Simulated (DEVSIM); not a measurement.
System: Mo/ZrO2/SiO2/p-Si capacitor, at 300 K.

| layer (left to right) | material | thickness (nm) | Na (cm⁻³) |
|---|---|---|---|
| 1 | ZrO2 | 4.20 | - |
| 2 | SiO2 | 1.30 | - |
| 3 | Si | 870 | 4.4e17 |

Metal gate on the left, work function 4.6 eV. Fixed charge at the semiconductor interface 1.8e11 cm⁻² (in units of +e); no interface traps.

This is a model device: material constants are rounded textbook-type values typed into the input, and sizes, dopings and lifetimes were drawn at random. Values at 300 K.

| parameter | ZrO2 | SiO2 | Si |
|---|---|---|---|
| gap (eV) | 5.7 | 9 | 1.124 |
| affinity (eV) | 2.6 | 0.9 | 4.05 |
| permittivity | 25 | 3.9 | 11.7 |
| Nc (cm⁻³) | - | - | 2.86e19 |
| Nv (cm⁻³) | - | - | 3.1e19 |

DEVSIM, 1D Poisson equation in equilibrium, Boltzmann statistics, complete ionisation; no quantum confinement or tunnelling. Metal contacts follow the ideal Schottky-Mott rule: no Fermi-level pinning, no interface dipoles.

The substrate doping was swept, all else fixed.

| substrate doping (cm^-3) | flat-band voltage (V) | minimum of the low-frequency capacitance (μF/cm²) | threshold voltage (band bending 2φF) (V) |
|---|---|---|---|
| 2.2e16 | -0.40 | 0.0537 | 0.39 |
| 4.4e16 | -0.42 | 0.0730 | 0.43 |
| 8.8e16 | -0.44 | 0.101 | 0.47 |
| 2.2e17 | -0.46 | 0.148 | 0.55 |
| 4.4e17 | -0.48 | 0.196 | 0.63 |
| 8.8e17 | -0.50 | 0.261 | 0.74 |

From the first row to the last the flat-band voltage goes from -0.40 to -0.50. From the first row to the last the minimum of the low-frequency capacitance goes from 0.0537 to 0.261.
